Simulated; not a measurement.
A 64-atom cell of H on the Sb site in zinc-blende GaSb, charge 0, off equilibrium (a step of a relaxation). All values below come from PBE, PAW (plane waves to 420 eV). 2×2×2 shifted k-points, no spin polarisation. The relaxation began from host sites, with small random moves. Other starts of this defect can end lower.

```
64
Lattice="12.425 0.000 0.000 0.000 0.000 -12.425 0.000 12.425 0.000" Properties=species:S:1:pos:R:3 pbc="T T T"
Ga     0.007    -0.003     0.011
Ga     0.092     3.201    -3.013
Ga     2.993     3.211    -0.103
Ga     3.101    -0.008    -3.115
H      1.527     4.735    -1.597
Sb     1.562     1.600    -4.630
Sb     4.631     1.581    -1.574
Sb     4.612     4.659    -4.604
Ga     0.101     6.115    -0.104
Ga     0.003     9.329    -3.115
Ga     3.106     9.327     0.011
Ga     2.991     6.093    -2.995
Sb     1.558    10.879    -1.555
Sb     1.536     7.729    -4.619
Sb     4.632     7.731    -1.531
Sb     4.656    10.863    -4.655
Ga    -0.001     0.005    -6.203
Ga     0.004     3.101    -9.319
Ga     3.108     3.107    -6.207
Ga     3.104     0.008    -9.331
Sb     1.554     4.653    -7.775
Sb     1.552     1.601   -10.926
Sb     4.655     1.551    -7.780
Sb     4.628     4.666   -10.904
Ga     0.006     6.221    -6.218
Ga     0.005     9.312    -9.328
Ga     3.111     9.312    -6.204
Ga     3.105     6.219    -9.316
Sb     1.558    10.868    -7.768
Sb     1.564     7.721   -10.915
Sb     4.657     7.758    -7.762
Sb     4.654    10.888   -10.874
Ga     6.207     0.001     0.005
Ga     6.215     3.111    -3.119
Ga     9.314     3.110     0.006
Ga     9.323     0.006    -3.114
Sb     7.760     4.650    -1.558
Sb     7.775     1.552    -4.659
Sb    10.901     1.590    -1.534
Sb    10.895     4.686    -4.639
Ga     6.225     6.215     0.010
Ga     6.207     9.312    -3.115
Ga     9.324     9.316     0.010
Ga     9.308     6.215    -3.111
Sb     7.766    10.873    -1.561
Sb     7.754     7.769    -4.658
Sb    10.890     7.738    -1.584
Sb    10.866    10.886    -4.658
Ga     6.212    -0.001    -6.215
Ga     6.205     3.101    -9.323
Ga     9.315     3.100    -6.210
Ga     9.320    -0.004    -9.319
Sb     7.767     4.665    -7.768
Sb     7.751     1.553   -10.871
Sb    10.871     1.556    -7.758
Sb    10.908     4.641   -10.908
Ga     6.198     6.213    -6.203
Ga     6.210     9.317    -9.319
Ga     9.317     9.322    -6.214
Ga     9.327     6.213    -9.328
Sb     7.766    10.876    -7.771
Sb     7.774     7.764   -10.872
Sb    10.873     7.767    -7.769
Sb    10.876    10.866   -10.873
```

### Question
Which atoms (counted from 1) feel the largest forces, and how much energy is released by the end of this relaxation?

### Answer

```tsv
atom	Fx	Fy	Fz	size (eV/Å)
Ga12	-0.23	-0.04	0.30	0.38
Ga9	0.07	-0.16	-0.27	0.32
Ga3	0.04	0.17	-0.23	0.29
Ga2	0.06	0.23	0.13	0.27
Sb22	-0.04	-0.13	0.19	0.23
Sb8	0.09	-0.04	-0.18	0.20
```
Relaxation lowers the energy by 0.69 eV.
